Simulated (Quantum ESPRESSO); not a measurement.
A self-consistent single point of SiC (P6_3mc, 12 atoms in the cell) with Quantum ESPRESSO

Computed with PBE, GBRV 1.5 ultrasoft (PBE) pseudopotentials (plane waves; Quantum ESPRESSO 7.5).

This input was run:

```fortran
&CONTROL
   calculation = 'scf'
   prefix = 'SiC'
   outdir = './tmp'
   pseudo_dir = './'
   tprnfor = .true.
   tstress = .true.
/
&SYSTEM
   ibrav = 4
   A = 3.106770648
   C = 15.246041000
   nat = 12
   ntyp = 2
   ecutwfc = 40
   ecutrho = 200
   occupations = 'fixed'
   nbnd = 30
/
&ELECTRONS
   conv_thr = 1.0e-11
/
ATOMIC_SPECIES
Si    28.0850  si_pbe_v1.uspp.F.UPF
C     12.0110  c_pbe_v1.2.uspp.F.UPF
ATOMIC_POSITIONS {crystal}
Si    0.333333333    0.666666667    0.832990000
Si    0.666666667    0.333333333    0.332990000
Si    0.666666667    0.333333333    0.666500000
Si    0.333333333    0.666666667    0.166500000
Si    0.000000000    0.000000000    0.499730000
Si    0.000000000    0.000000000    0.999730000
C     0.000000000    0.000000000    0.874370000
C     0.000000000    0.000000000    0.374370000
C     0.333333333    0.666666667    0.708000000
C     0.666666667    0.333333333    0.208000000
C     0.666666667    0.333333333    0.541520000
C     0.333333333    0.666666667    0.041520000
K_POINTS {automatic}
8 8 2  0 0 0
```

The program printed (abridged):

```
     G-vector sticks info
     --------------------
     sticks:   dense  smooth     PW     G-vecs:    dense   smooth      PW
     Sum         475     379    121                41031    29391    5057

     bravais-lattice index     =            4
     lattice parameter (alat)  =       5.8709  a.u.
     unit-cell volume          =     860.0084 (a.u.)^3
     number of atoms/cell      =           12
     number of atomic types    =            2
     number of electrons       =        48.00
     number of Kohn-Sham states=           30
     kinetic-energy cutoff     =      40.0000  Ry
     charge density cutoff     =     200.0000  Ry
     scf convergence threshold =      1.0E-11
     mixing beta               =       0.7000
     number of iterations used =            8  plain     mixing
     Exchange-correlation= SLA  PW   PBE  PBE
                           (   1   4   3   4   0   0   0)

     crystal axes: (cart. coord. in units of alat)
               a(1) = (   1.000000   0.000000   0.000000 )
               a(2) = (  -0.500000   0.866025   0.000000 )
               a(3) = (   0.000000   0.000000   4.907360 )

     reciprocal axes: (cart. coord. in units 2 pi/alat)
               b(1) = (  1.000000  0.577350 -0.000000 )
               b(2) = (  0.000000  1.154701  0.000000 )
               b(3) = (  0.000000 -0.000000  0.203776 )

     ./si_pbe_v1.uspp.F.UPF
     Pseudo is Ultrasoft + core correction, Zval =  4.0
     Using radial grid of  899 points,  6 beta functions with:
     Q(r) pseudized with  8 coefficients,  rinner =    0.900   0.900   0.900
                                                       0.900   0.900

     ./c_pbe_v1.2.uspp.F.UPF
     Pseudo is Ultrasoft + core correction, Zval =  4.0
     Using radial grid of  721 points,  4 beta functions with:
     Q(r) pseudized with  8 coefficients,  rinner =    1.100   1.100   1.100

     atomic species   valence    mass     pseudopotential
     Si                4.00    28.08500     Si( 1.00)
     C                 4.00    12.01100     C ( 1.00)

     12 Sym. Ops. (no inversion) found ( 6 have fractional translation)

   Cartesian axes

     site n.     atom                  positions (alat units)
         1        Si     tau(   1) = (  -0.0000000   0.5773503   4.0877815  )
         2        Si     tau(   2) = (   0.5000000   0.2886751   1.6341017  )
         3        Si     tau(   3) = (   0.5000000   0.2886751   3.2707552  )
         4        Si     tau(   4) = (  -0.0000000   0.5773503   0.8170754  )
         5        Si     tau(   5) = (   0.0000000   0.0000000   2.4523549  )
         6        Si     tau(   6) = (   0.0000000   0.0000000   4.9060347  )
         7        C      tau(   7) = (   0.0000000   0.0000000   4.2908481  )
         8        C      tau(   8) = (   0.0000000   0.0000000   1.8371682  )
         9        C      tau(   9) = (  -0.0000000   0.5773503   3.4744107  )
        10        C      tau(  10) = (   0.5000000   0.2886751   1.0207308  )
        11        C      tau(  11) = (   0.5000000   0.2886751   2.6574334  )
        12        C      tau(  12) = (  -0.0000000   0.5773503   0.2037536  )

     number of k points=    20
                       cart. coord. in units 2pi/alat
        k(    1) = (   0.0000000   0.0000000   0.0000000), wk =   0.0156250
        k(    2) = (   0.0000000   0.0000000  -0.1018878), wk =   0.0156250
        k(    3) = (   0.0000000   0.1443376   0.0000000), wk =   0.0937500
   [... 17 lines left out ...]

     Dense  grid:    41031 G-vectors     FFT dimensions: (  27,  27, 144)

     Smooth grid:    29391 G-vectors     FFT dimensions: (  24,  24, 120)

     Initial potential from superposition of free atoms

     starting charge      47.9957, renormalised to      48.0000

     Self-consistent Calculation

     iteration #  1     ecut=    40.00 Ry     beta= 0.70
     Davidson diagonalization with overlap
     ethr =  1.00E-02,  avg # of iterations =  2.9

     total energy              =    -125.80579431 Ry
     estimated scf accuracy    <       2.52287114 Ry

     iteration #  2     ecut=    40.00 Ry     beta= 0.70
     Davidson diagonalization with overlap
     ethr =  5.26E-03,  avg # of iterations =  2.0

     total energy              =    -126.58693100 Ry
     estimated scf accuracy    <       0.84026550 Ry

     iteration #  3     ecut=    40.00 Ry     beta= 0.70
     Davidson diagonalization with overlap
     ethr =  1.75E-03,  avg # of iterations =  2.0

     total energy              =    -126.69474203 Ry
     estimated scf accuracy    <       0.01647197 Ry

   [... 9 blocks of this kind left out ...]

     iteration # 13     ecut=    40.00 Ry     beta= 0.70
     Davidson diagonalization with overlap
     ethr =  6.96E-13,  avg # of iterations =  2.5

     total energy              =    -126.70290529 Ry
     estimated scf accuracy    <          7.9E-11 Ry

     iteration # 14     ecut=    40.00 Ry     beta= 0.70
     Davidson diagonalization with overlap
     ethr =  1.65E-13,  avg # of iterations =  2.1

     End of self-consistent calculation

          k = 0.0000 0.0000 0.0000 (  3641 PWs)   bands (ev):

    -6.0647  -5.5540  -5.5195  -4.0598  -4.0313  -2.5938   0.7383   3.0205
     3.0584   6.7718   6.7982   8.0413   8.0413   8.2275   8.2275   8.3330
     8.3330   8.7989   8.7989   8.8785   8.8785   9.1429   9.1789   9.1789
    14.1405  14.3134  14.7099  15.1923  15.2188  15.6192

          k = 0.0000 0.0000-0.1019 (  3634 PWs)   bands (ev):

    -5.9318  -5.9318  -4.8948  -4.8948  -3.1152  -3.1152   1.4757   1.4757
     4.8896   4.8896   8.1001   8.1001   8.1001   8.1001   8.4158   8.4158
     8.5454   8.5454   8.5454   8.5454   9.0836   9.0836   9.0836   9.0836
    14.2079  14.2079  14.9439  14.9439  15.5626  15.5626

   [... 18 blocks of this kind left out ...]

     highest occupied, lowest unoccupied level (ev):     9.1789   11.2204

!    total energy              =    -126.70290529 Ry
     estimated scf accuracy    <          6.7E-12 Ry

     The total energy is the sum of the following terms:
     one-electron contribution =      32.04090691 Ry
     hartree contribution      =      14.18342406 Ry
     xc contribution           =     -48.48985931 Ry
     ewald contribution        =    -124.43737695 Ry

     convergence has been achieved in  14 iterations

     Forces acting on atoms (cartesian axes, Ry/au):

     atom    1 type  1   force =     0.00000000    0.00000000   -0.00000802
     atom    2 type  1   force =     0.00000000   -0.00000000   -0.00000802
     atom    3 type  1   force =     0.00000000    0.00000000    0.00005026
     atom    4 type  1   force =     0.00000000    0.00000000    0.00005026
     atom    5 type  1   force =    -0.00000000    0.00000000    0.00003663
     atom    6 type  1   force =     0.00000000   -0.00000000    0.00003663
     atom    7 type  2   force =     0.00000000    0.00000000    0.00000262
     atom    8 type  2   force =     0.00000000   -0.00000000    0.00000262
     atom    9 type  2   force =    -0.00000000    0.00000000   -0.00002438
     atom   10 type  2   force =     0.00000000    0.00000000   -0.00002438
     atom   11 type  2   force =     0.00000000   -0.00000000   -0.00005710
     atom   12 type  2   force =     0.00000000    0.00000000   -0.00005710

     Total force =     0.000125     Total SCF correction =     0.000004

          total   stress  (Ry/bohr**3)                   (kbar)     P=      -26.57
  -0.00017940  -0.00000000   0.00000000          -26.39       -0.00        0.00
  -0.00000000  -0.00017940   0.00000000           -0.00      -26.39        0.00
   0.00000000   0.00000000  -0.00018299            0.00        0.00      -26.92

   JOB DONE.
```

The run converged in 14 iterations.

The starting cell comes from a database of computed structures (which also holds hypothetical and non-ambient phases and stackings), without a prior relaxation at this level. Its lattice was rescaled by a random factor within 2.5 % of one.

Cost on one core of a shared machine: roughly 90 s.
